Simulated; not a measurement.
## Defect calculation: H interstitial started on O in HfSiO4 (I4_1/amd)

The numbers are results of PBE, PAW (plane waves to 420 eV), not measurements. Cell: 96 sites, √2×√2×2 of the conventional cell; final energies on a 2×2×2 shifted mesh. Site at the start: bound to O, open side. Finite-size correction: monopole term and site-potential alignment. Dielectric constants: PBE linear response of the host. Host gap at this level: 5.31 eV. A cell of this size leaves errors of a few tenths of an eV. PBE underestimates the host's gap, which shifts levels and can delocalise carriers. Spin–orbit coupling is left out, which matters for these heavy elements. Each state is the lowest found from its start.

Formation energies E_f are given with the Fermi level at the valence-band maximum. Chemical conditions: O-rich (Δμ(H) = -1.25 eV, bounded by monoclinic HfO2, H2O molecule; only phases computed here count, gases as isolated molecules at 0 K). Reference phases: H: H2 molecule in a box.

The name describes the start; the neighbours show where the atoms ended.

Charges from +1 to −1 were run; one beyond them could lie lower near a band edge.

| charge | moment (μB) | largest move off a lattice site (Å) | neighbours of the last H atom of the defect at the end (Å) | image correction with alignment (eV) | E_f, O-rich (eV) |
|---|---|---|---|---|---|
| +1 | not spin-polarised | 0.35 | O 1.01, O 1.88, Si 2.18 | 0.17 | -0.23 |
| 0† | 1.0 | 0.57 | O 1.01, O 1.70, Si 2.19 | 0.00 | 4.93 |
| −1 | not spin-polarised | 0.92 | O 0.99, O 1.66, O 2.15, Si 2.16, O 2.19 | 0.08 | 9.57 |

† Not settled in this cell, so no level is given: charge 0: carriers not clearly localised.

No other site or start that was run ended lower by more than 0.1 eV.

Flagged in the runs: a host whose relaxation on this sampling wasn't shown to rest.
